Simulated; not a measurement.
The parent structure is CsSnBr3 in the cubic perovskite structure (space group Pm-3m, No. 221).

```yaml
crystal:
  lattice:
    - [5.76450, 0.00000, 0.00000]
    - [0.00000, 5.76450, 0.00000]
    - [0.00000, 0.00000, 5.76450]
  atoms:
    - { symbol: Cs, position: [0.00000, 0.00000, 0.00000] }
    - { symbol: Sn, position: [0.50000, 0.50000, 0.50000] }
    - { symbol: Br, position: [0.00000, 0.50000, 0.50000] }
    - { symbol: Br, position: [0.50000, 0.50000, 0.00000] }
    - { symbol: Br, position: [0.50000, 0.00000, 0.50000] }
```

Cartesian axes are those of the cell as printed.

Computed with DFT with PBEsol, PAW potentials and a 420 eV plane-wave cutoff, scalar-relativistic without spin-orbit coupling.

The change: an isotropic linear strain of −0.82 %, atoms relaxed at fixed cell.

Question: Predict the stress tensor and what it implies for the stiffness.

Answer: Stress of the strained cell less that of the base (GPa, compression positive):
```
   0.57    0.00    0.00
   0.00    0.57    0.00
   0.00    0.00    0.57
```

Then B = −ΔP/(ΔV/V₀) with ΔV/V₀ = -0.0244 gives secant stiffness values (nonlinear terms included at this strain): B ≈ 23 GPa.

No phonon test of stability was made. Many cubic perovskites are stable only at high temperature; tilts and polar distortions were not tested.
